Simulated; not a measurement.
Start of a relaxation of MoS2 on WS2 (WS2 trigonal-prismatic (1H); MoS2 trigonal-prismatic (1H); facing S atop S, which symmetry holds and which is mostly a maximum against sliding; layers strained to one cell):

```yaml
crystal:
  lattice:
    - [3.15936, 0.00000, 0.00000]
    - [-1.57968, 2.73608, 0.00000]
    - [0.00000, 0.00000, 27.36000]
  atoms:
    - { symbol: S, position: [0.66667, 0.33333, 0.32895] }
    - { symbol: W, position: [0.33333, 0.66667, 0.38633] }
    - { symbol: S, position: [0.66667, 0.33333, 0.44371] }
    - { symbol: S, position: [0.66667, 0.33333, 0.55702] }
    - { symbol: Mo, position: [0.33333, 0.66667, 0.61404] }
    - { symbol: S, position: [0.66667, 0.33333, 0.67105] }
```

These are PBE+D3(BJ) (plane waves to 420 eV, PAW) values and carry that method's errors. No spin–orbit coupling; the runs are not spin-polarised. Its k-point mesh 12×12×1, Fermi–Dirac width 0.01 eV. A dipole correction is on.

Held fixed: the whole cell; free forces relaxed under 0.012 eV/Å.

Task: What does it relax into, and how much energy is released?

Result: The energy falls by 0.064 eV, and the end has space group P3m1, which the start had and the run cannot lower; the largest move of an atom within the cell is 0.221 Å (S1).

```yaml
crystal:
  lattice:
    - [3.15936, 0.00000, 0.00000]
    - [-1.57968, 2.73608, 0.00000]
    - [0.00000, 0.00000, 27.36000]
  atoms:
    - { symbol: S, position: [0.66667, 0.33333, 0.32088] }
    - { symbol: W, position: [0.33333, 0.66667, 0.37849] }
    - { symbol: S, position: [0.66667, 0.33333, 0.43604] }
    - { symbol: S, position: [0.66667, 0.33333, 0.56471] }
    - { symbol: Mo, position: [0.33333, 0.66667, 0.62187] }
    - { symbol: S, position: [0.66667, 0.33333, 0.67910] }
```
